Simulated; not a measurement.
# Unnamed-code run on VO₂ (P4_2/mnm, 6 atoms in the cell): self-consistent single point

Computed with PBE+U, PAW files (plane waves; the unnamed code).

This input was run:

Unnamed-code input:
```yaml
# VO2
crystal:
  lattice:
    - [4.595090, 0.000000, 0.000000]
    - [0.000000, 4.595090, 0.000000]
    - [0.000000, 0.000000, 3.103817]
  atoms:
    - { symbol: V, position: [0.000000, 0.000000, 0.000000], spin: 2.0 }
    - { symbol: V, position: [0.500000, 0.500000, 0.500000], spin: 2.0 }
    - { symbol: O, position: [0.299640, 0.299640, 0.000000] }
    - { symbol: O, position: [0.700360, 0.700360, 0.000000] }
    - { symbol: O, position: [0.200360, 0.799640, 0.500000] }
    - { symbol: O, position: [0.799640, 0.200360, 0.500000] }
basis:
  ecutwfc: 30.9 Ry
kpoints:
  mp_grid:
    grid: [6, 6, 9]
    shift: [0.5, 0.5, 0.5]
hamiltonian:
  xc: pbe
  pseudopotentials:
    paw: { folder: ./paw }
    kind: paw
  hubbard:
    sites:
      - { species: V, l: d, u_eff: 3.25 }
    projectors: ortho-atomic
magnetization:
  spin_polarized: true
scf:
  occupations:
    method: cold
    width: 0.0073 Ry
output:
  forces: true
  eigenvalues: true
  stress: true
```

Output (repeated stretches shortened):

```
WARN dft: RAYON_NUM_THREADS=1 ignored (pool sized by the plan → 1); use --threads N
Pseudopotentials: kind: paw
Pseudopotential: V, paw, valence charge 13
Pseudopotential: O, paw, valence charge 6
Crystal: 6 atoms, lattice volume = 65.537 Å³
Basis set: ecut = 420.4159175005146 eV, 1267 PW (Γ), exchange–correlation on 64×64×48 points (8 copies of the dense FFT grid, shifted against one another)
Bands: 33, of which v1, the nominal top of the filled ones, is band 25 counted from 1 (24 counted from 0)
Symmetry: 16 space group operations
Space group: P42/mnm (ITA 136), of the structure as read, at distance tolerance 4.0e-5 Å
Magnetic group: BNS 136.495 (UNI 1155), of the structure as read, at distance tolerance 4.0e-5 Å
k-points: 30 of 324
Initial density: superposition of atomic densities (chi_scale 0.1, normalization cell, long waves kept (reshape's long-wave potential 0.00 eV rms))
Starting moments: Σ|m| = 4 μB on 2 of 6 sites
Initial wavefunctions: pseudopotential atomic-orbital guess
Eigensolver: davidson
Functional: x = pbe(κ = 0.804, μ = 0.2195149727645171), c = pbe(β = 0.06672455060314922)
iter 1 solved again at ethr=2.56e-3 eV; its pass at ethr=3.10e-3 eV (dr2=1.28e0 eV) is discarded
SCF iter   1: F=—  HF=-8091.369956 eV  |F-HF|=—  |Δ(HF+E_count)|=         —  Δρ=4.49e-2 (↑3.38e-2 ↓4.49e-2)  dr2=1.29e0  dr2_m=6.11e-1  M=2.000 μB ∫|m|=4.192 μB  β_m=0.30  ethr=2.56e-3  ⟨swp⟩=1.0  Hψ=8905  notcnv=0
all-band conjugate gradients solve this SCF's bands
preconditioner: auto → Kerker (q_TF=auto, 2.608 Å⁻¹)
spin=Collinear: Kerker preconditioning applied to the charge; magnetization (m = ρ↑ − ρ↓) channel mixes plain (no charge-response kernel on spin).
SCF iter   2: F=—  HF=-8091.621381 eV  |F-HF|=—  |Δ(HF+E_count)|=   2.51e-1  Δρ=3.31e-2 (↑2.35e-2 ↓3.31e-2)  dr2=7.10e-1  dr2_m=3.15e-1  M=2.000 μB ∫|m|=4.080 μB  β_m=0.30  ethr=2.56e-3  ⟨swp⟩=1.6  Hψ=2168  notcnv=0
SCF iter   3: F=—  HF=-8091.765579 eV  |F-HF|=—  |Δ(HF+E_count)|=   1.44e-1  Δρ=1.86e-2 (↑1.84e-2 ↓1.86e-2)  dr2=1.47e-1  dr2_m=1.70e-1  M=2.000 μB ∫|m|=4.013 μB  β_m=0.30  ethr=1.42e-3  ⟨swp⟩=3.0  Hψ=3942  notcnv=0
   [... lines left out ...]
SCF iter  28: F=—  HF=-8092.851991 eV  |F-HF|=—  |Δ(HF+E_count)|=         —  Δρ=9.46e-6 (↑9.46e-6 ↓7.81e-6)  dr2=1.80e-7  dr2_m=7.70e-9  M=2.000 μB ∫|m|=2.690 μB  β_m=0.81  ethr=1.16e-8  ⟨swp⟩=2.5  Hψ=3092  notcnv=0  defer=24
Mixer restart at iter 28: flushing history
iteration 28: the input's own smearing fills from here on; a Gaussian of 0.0993215597978562 eV has filled iterations ahead of it
SCF iter  29: F=—  HF=-8092.851991 eV  |F-HF|=—  |Δ(HF+E_count)|=   8.36e-8  S|Δr|=  1.34e-10  Δρ=1.11e-5 (↑1.11e-5 ↓8.80e-6)  dr2=2.85e-7  dr2_m=3.72e-9  M=2.000 μB ∫|m|=2.690 μB  β_m=0.81  ethr=3.61e-10  ⟨swp⟩=2.3  Hψ=3118  notcnv=0  defer=24
SCF iter  30: F=-8092.851991 eV  HF=-8092.851991 eV  |F-HF|=8.43e-9  |Δ(HF+E_count)|=   1.29e-8  S|Δr|=  1.05e-10  Δρ=5.24e-6 (↑5.24e-6 ↓4.19e-6)  dr2=5.80e-8  dr2_m=1.09e-9  M=2.000 μB ∫|m|=2.690 μB  ethr=2.00e-10  ⟨swp⟩=5.8  Hψ=8133  notcnv=0
SCF 1 converged in 30 iterations: F = -8092.851991 eV  dr2 = 5.80e-8
Crystal: 6 atoms, lattice volume = 65.537 Å³
Initial density: read from a saved state, or passed on in memory by an earlier SCF of this step, an earlier step, the calling program or the single point that …
Starting moments: Σ|m| = 4 μB on 2 of 6 sites; this step starts from the density that it was given
Initial wavefunctions: those read from a saved state, or passed on in memory by an earlier step or the calling program
iter 1 solved again at ethr=9.69e-9 eV; its pass at ethr=3.10e-3 eV (dr2=4.84e-6 eV) is discarded
SCF iter   1: F=—  HF=-8092.852277 eV  |F-HF|=—  |Δ(HF+E_count)|=         —  Δρ=8.35e-5 (↑8.35e-5 ↓5.74e-6)  dr2=4.84e-6  dr2_m=1.01e-6  M=2.000 μB ∫|m|=2.692 μB  β_m=0.30  ethr=9.69e-9  ⟨swp⟩=1.0  Hψ=7900  notcnv=0
preconditioner: auto → Resta (q_TF=auto, 2.608 Å⁻¹)
spin=Collinear: Resta preconditioning applied to the charge; magnetization (m = ρ↑ − ρ↓) channel mixes plain (no charge-response kernel on spin).
SCF iter   2: F=-8092.852277 eV  HF=-8092.852276 eV  |F-HF|=4.25e-7  |Δ(HF+E_count)|=   1.66e-7  Δρ=3.81e-5 (↑3.81e-5 ↓2.88e-5)  dr2=2.77e-7  dr2_m=5.39e-7  M=2.000 μB ∫|m|=2.692 μB  ethr=9.69e-9  ⟨swp⟩=2.1  Hψ=3603  notcnv=0
SCF 2 converged in 2 iterations: F = -8092.852277 eV  dr2 = 2.77e-7
the run takes no state from an SCF along what the orbitals of the run's state read of its open shells (or to have them read …
Crystal: 6 atoms, lattice volume = 65.537 Å³
Symmetry: 4 space group operations
k-points: 81 of 324
iter 1 solved again at ethr=5.56e-10 eV; its pass at ethr=2.00e-6 eV (dr2=2.78e-7 eV) is discarded
SCF iter   1: F=—  HF=-8092.852276 eV  |F-HF|=—  |Δ(HF+E_count)|=         —  Δρ=3.79e-5 (↑3.79e-5 ↓2.94e-5)  dr2=2.79e-7  dr2_m=5.41e-7  M=2.000 μB ∫|m|=2.692 μB  ethr=5.56e-10  ⟨swp⟩=1.0  Hψ=27562  notcnv=0
   [... lines left out ...]
preconditioner: auto → Resta (q_TF=auto, 2.608 Å⁻¹)
spin=Collinear: Resta preconditioning applied to the charge; magnetization (m = ρ↑ − ρ↓) channel mixes plain (no charge-response kernel on spin).
Absolute magnetization: 2.6903 μB (∫|ρ↑−ρ↓|, with the PAW one-centre terms)
Free energy (F): -8092.851991 eV
Fermi energy:    8.889048 eV
Step filling:    the computed levels leave a gap of 0.8365 eV = 8.4 smearing widths
   [... lines left out ...]
      -14.709998       0.000000       0.000000
        0.000000     -14.709998       0.000000
        0.000000       0.000000     -16.232013
  P = ⅓ Tr σ = -15.2173 GPa (-152.173 kbar)
  The stress holds the Pulay correction. Without it, at fixed plane waves, as pw.x and ABINIT print it: P = -15.7829 GPa
--- Band table (eV; the first three rows and the last of 60) ---
  k-point 0 ↑: bands = ["-57.3590", "-57.3540", "-31.3029", "-31.3024", "-30.9978", "-30.9831", "-30.9569", "-30.9563", "-9.7140", "-8.4374", "-8.1272", "-8.0940", "2.0748", "2.7404", "3.9014", "4.7095", "4.7234", "5.5466", "5.8540", "5.8566", [...]
  k-point 1 ↑: bands = ["-57.3564", "-57.3519", "-31.3003", "-31.3000", "-31.0271", "-31.0141", "-30.9517", "-30.9513", "-9.5417", "-8.3917", "-8.1561", "-8.1211", "2.3792", "2.9684", "4.0843", "4.5213", "4.5910", "5.1578", "5.8081", "6.0820", [...]
  k-point 2 ↑: bands = ["-57.3523", "-57.3489", "-31.2964", "-31.2963", "-31.0711", "-31.0612", "-30.9439", "-30.9438", "-9.2426", "-8.3562", "-8.1969", "-8.1647", "2.8813", "3.3304", "4.2893", "4.2918", "4.6879", "4.7784", "5.1115", "6.1149", [...]
  k-point 29 ↓: bands = ["-56.1924", "-56.1924", "-30.6977", "-30.6975", "-29.7686", "-29.7683", "-29.4667", "-29.4667", "-8.5778", "-8.5770", "-8.4284", "-8.4252", "3.4530", "3.5538", "3.8266", "3.8482", "4.8842", "5.0404", "5.6267", "5.6685", [...]
Occupation matrices written to occupation_matrices
```

The run converged, with 36 iterations in all over 3 SCF loops. The final free energy is that of the first loop (-8092.851991 eV); the second, started from a given density, ended slightly lower, at -8092.852277 eV.

The starting cell comes from a database of computed structures (which also holds hypothetical and non-ambient phases and stackings), without a prior relaxation at this level. Its lattice was rescaled by a random factor within 2.5 % of one. The magnetic order is ferromagnetic, as reached from the typed start, and the run leaves a gap, whereas real rutile VO₂ is a paramagnetic metal; others were not searched systematically. With U or open f shells several self-consistent states can exist. With a pressure of about -15 GPa the cell is away from its equilibrium volume at this level. The unnamed code's pressure includes its estimate of the finite-basis (Pulay) stress. Without the estimate this run gives -15.78 GPa. The shifted mesh does not hold Γ, so a gap read on it misses any band edge there.

These are the values that this program gave, and no reference: magnets with a U can end in a higher state.

Cost on one core of a shared machine: roughly 50 s.
